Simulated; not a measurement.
Base system: ZnSnAs₂ in the chalcopyrite structure (space group I-42d, No. 122; a = 5.839 Å, c = 11.737 Å).

Computed with an electronic-structure code, PBEsol, PAW, cutoff 420 eV, without spin-orbit coupling.

For the base:

The pressure is 0.0 GPa.

It is then changed as follows: an isotropic linear strain of −1.50 %; the atoms relax in the strained cell.

**Question.** Predict the new valence-band top at Γ, energy relative to the base and pressure.

**Answer.** The valence-band top at Γ (three highest levels, from the VBM) comes out as 0.00, 0.00, -0.01 eV; the energy rises by 10 meV/atom; the pressure (mean of the normal stresses, compression positive) goes from zero to 3.1 GPa.

PBEsol gives the unstrained base no band gap (filled and empty levels touch at Γ), although real ZnSnAs₂ is a semiconductor; under this compression a direct gap of 0.09 eV opens at Γ. Spin-orbit coupling, left out here, would split the valence-band top much further. No phonon test of stability was made. The final runs are not spin-polarised.
